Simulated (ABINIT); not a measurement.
# Several settings converged on SnSeS (P3m1, 3 atoms in the cell)

```
SnSeS
1.0
    3.77900     0.00000     0.00000
   -1.88950     3.27271     0.00000
    0.00000     0.00000     6.39585
Sn Se S
1 1 1
Direct
  0.33333   0.66667   0.01547
  0.00000   0.00000   0.75771
  0.66667   0.33333   0.23464
```

Base method: LDA (PW92), PAW (JTH v2.0 LDA PAW) (plane waves; ABINIT).

Base settings: pseudos = [Sn.LDA_PW-JTH.xml, Se.LDA_PW-JTH.xml, S.LDA_PW-JTH.xml]; ecut = 42 Ry; pawecutdg = 84 Ry; pawxcdev = 0; occopt = 1; ngkpt = 3 3 2; nshiftk = 1; shiftk = 0 0 0; potentials = JTH v2.0 LDA PAW; nband = 16.

The count of work is k-points × plane waves × bands × iterations; it is no time. Core times come from one kind of shared machine, to one figure; runs under 30 s give none.

**The cutoff for other potential files**

Level: DFT, LDA (PW92), plane waves, PAW (JTH v2.0 LDA PAW, sp files where given).

In this ladder: pseudos = [Sn.LDA_PW-JTH_sp.xml, Se.LDA_PW-JTH.xml, S.LDA_PW-JTH.xml]; nband = 11; potentials = JTH v2.0 LDA PAW, sp files where given. Moved along: pawecutdg.

The second cell is the first with its lattice scaled by 0.98.

The mesh stays at the base's, so the ladder's end is converged at best in this setting alone.

Only quantities that move along the ladder and can be compared are tabulated; the gap is left out on so coarse a mesh.

| ecut | free energy less the last step's (meV/atom) | energy of the compressed cell less the first (meV/atom) | pressure (GPa) | largest difference of a force vector from the last step's (eV/Å) | count of work / last |
|---|---|---|---|---|---|
| 19 Ry | 15.89 | 4.16 | -2.06 | 0.016 | 0.097 |
| 24 Ry | 5.05 | 3.54 | -1.78 | 0.009 | 0.14 |
| 30 Ry | 3.13 | 3.07 | -1.79 | 0.010 | 0.20 |
| 36 Ry | 1.26 | 2.91 | -1.80 | 0.004 | 0.27 |
| 42 Ry | 0.54 | 2.74 | -1.81 | 0.005 | 0.35 |
| 50 Ry | 0.32 | 2.81 | -1.78 | 0.003 | 0.46 |
| 64 Ry | 0.09 | 2.78 | -1.80 | 0.002 | 0.67 |
| 84 Ry | 0.00 | 2.84 | -1.79 | 0.000 | 1.0 |

Coarsest ecut that holds the energy of the compressed cell less the first within 0.2 meV/atom of the last step, with all finer ones: 36 Ry, at 0.27 of the last step's count of work; the step before is off by 0.22 meV/atom.

Coarsest ecut that holds the pressure within 0.1 GPa of the last step, with all finer ones: 24 Ry, at 0.14 of the last step's count of work; the step before is off by 0.27 GPa.

Coarsest ecut that holds the free energy within 0.5 meV/atom of the last step, with all finer ones: 50 Ry; the step before is off by 0.54 meV/atom.

The energy difference between the two cells stays within 1 meV/atom of the last step's from 24 Ry on, the total only from 42 Ry on: much of the error is common to both cells and cancels.

**The cutoff for other potential files**

Level: DFT, LDA (PW92), plane waves, norm-conserving pseudopotentials (PseudoDojo nc-sr-04 LDA standard).

In this ladder: pseudos = [Sn.upf, Se.upf, S.upf]; pawecutdg = default; pawxcdev = default; nband = 21; potentials = PseudoDojo nc-sr-04 LDA standard.

The second cell is the first with its lattice scaled by 0.98.

The mesh stays at the base's, so the ladder's end is converged at best in this setting alone.

Only quantities that move along the ladder and can be compared are tabulated; the gap is left out on so coarse a mesh.

| ecut | free energy less the last step's (meV/atom) | energy of the compressed cell less the first (meV/atom) | pressure (GPa) | largest difference of a force vector from the last step's (eV/Å) | count of work / last | core time / last (rough) |
|---|---|---|---|---|---|---|
| 38 Ry | 29667.79 | -11.10 | -642.77 | 0.311 | 0.11 | – |
| 48 Ry | 5992.83 | 73.39 | -212.38 | 0.014 | 0.15 | – |
| 60 Ry | 477.05 | 5.38 | -30.47 | 0.003 | 0.21 | 0.2 |
| 74 Ry | 7.39 | 0.12 | -2.74 | 0.001 | 0.28 | 0.4 |
| 86 Ry | 0.54 | 0.20 | -1.97 | 0.000 | 0.35 | 0.2 |
| 128 Ry | 0.19 | 0.19 | -1.96 | 0.000 | 0.69 | 0.9 |
| 172 Ry | 0.00 | 0.19 | -1.97 | 0.000 | 1.0 | 1 |

Coarsest ecut that holds the energy of the compressed cell less the first within 2 meV/atom of the last step, with all finer ones: 74 Ry, at 0.28 of the last step's count of work; the step before is off by 5.2 meV/atom. The core times are noisy: 74 Ry shows a longer time than 86 Ry despite its smaller count of work.

Coarsest ecut that holds the free energy within 1 meV/atom of the last step, with all finer ones: 86 Ry, at 0.35 of the last step's count of work and about 0.2 of the last step's time; the step before is off by 7.4 meV/atom.

Coarsest ecut that holds the pressure within 0.1 GPa of the last step, with all finer ones: 86 Ry, at 0.35 of the last step's count of work and about 0.2 of the last step's time; the step before is off by 0.77 GPa.

The energy difference between the two cells stays within 1 meV/atom of the last step's from 74 Ry on, the total only from 86 Ry on: much of the error is common to both cells and cancels.

At the lowest cutoff the pressure lies 641 GPa under the last step's, the usual sign of Pulay stress in an incomplete plane-wave basis.

**The density cutoff**

The second cell is the first with its lattice scaled by 0.98.

The mesh stays at the base's, so the ladder's end is converged at best in this setting alone.

Only quantities that move along the ladder and can be compared are tabulated; the gap is left out on so coarse a mesh.

```csv
pawecutdg,free energy less the last step's (meV/atom),energy of the compressed cell less the first (meV/atom),largest difference of a force vector from the last step's (eV/Å)
42 Ry,1.24,-1.64,0.085
52.5 Ry,0.12,-1.27,0.014
63 Ry,-0.10,-1.04,0.002
84 Ry,-0.21,-0.74,0.014
105 Ry,0.12,-1.00,0.018
168 Ry,0.00,-0.83,0.000
```

Coarsest pawecutdg that holds the free energy within 1 meV/atom of the last step, with all finer ones: 52.5 Ry; the step before is off by 1.2 meV/atom.

Coarsest pawecutdg that holds the energy of the compressed cell less the first within 0.5 meV/atom of the last step, with all finer ones: 52.5 Ry; the step before is off by 0.81 meV/atom.

Coarsest pawecutdg that holds the forces within 0.02 eV/Å: not settled: the last two steps still differ by 0.018 eV/Å, over half the tolerance, so the ladder does not show it.

The energy difference between the two cells stays within 1 meV/atom of the last step's from 42 Ry on, the total only from 52.5 Ry on. Little of the error cancels, though: at 42 Ry the difference is still off by 0.81 meV/atom, and at 52.5 Ry it is further off than the total.

On the base run: the starting cell comes from a database of computed structures (which also holds hypothetical and non-ambient phases and stackings), without a prior relaxation at this level. Its lattice was rescaled by up to half a per cent. One atom was moved a little off its site on purpose.
